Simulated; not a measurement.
# KF: point defects

The reference is a 16-atom supercell of KF in the rock salt structure (space group Fm-3m, No. 225) at its relaxed geometry.

```
KF
1.0
    0.00000     5.42078     5.42078
    5.42078     0.00000     5.42078
    5.42078     5.42078     0.00000
F K
8 8
Cartesian
  0.00000   0.00000   0.00000
  2.71039   2.71039   0.00000
  2.71039   0.00000   2.71039
  5.42078   2.71039   2.71039
  0.00000   2.71039   2.71039
  2.71039   5.42078   2.71039
  2.71039   2.71039   5.42078
  5.42078   5.42078   5.42078
  2.71039   2.71039   2.71039
  5.42078   5.42078   2.71039
  5.42078   2.71039   5.42078
  8.13116   5.42078   5.42078
  2.71039   5.42078   5.42078
  5.42078   8.13116   5.42078
  5.42078   5.42078   8.13116
  8.13116   8.13116   8.13116
```

One neutral defect a cell, atoms relaxed at fixed cell.

All numbers come from PBE, no spin-orbit coupling.

| variant | pressure | largest displacement of a host atom from its site in the perfect cell |
|---|---|---|
| perfect supercell | 0.0 GPa | – |
| F interstitial (started 2.12 Å from the nearest host atom) | ___ | 0.35 Å |
| Br on a F site | ___ | ___ |
| Ca on a K site, symmetric start | 1.2 GPa | 0.40 Å |
| K on a F site (antisite), symmetric start | 6.7 GPa | 0.28 Å |
| H interstitial (started 1.92 Å from the nearest host atom) | ___ | 0.07 Å |

### Question
What belongs in the blanks?

### Answer

- F interstitial (started 2.12 Å from the nearest host atom), pressure: 2.1 GPa
- Br on a F site, pressure: 3.6 GPa
- Br on a F site, largest displacement of a host atom from its site in the perfect cell: 0.20 Å
- H interstitial (started 1.92 Å from the nearest host atom), pressure: 0.8 GPa

In so small a cell the defect repeats every few ångströms: this is an ordered compound, not a dilute defect. The mesh was chosen for an insulator and is coarse for the gapless case. Defects with a symmetric start kept the site's symmetry and may sit on a saddle; the others started slightly shaken. Starting moments died away, wholly or in part, for Br on a F site, Ca on a K site and K on a F site (antisite). For Br this is expected, since it replaces F as a closed-shell ion; for Ca, which brings an extra electron, and for the antisite another magnetic solution may exist.
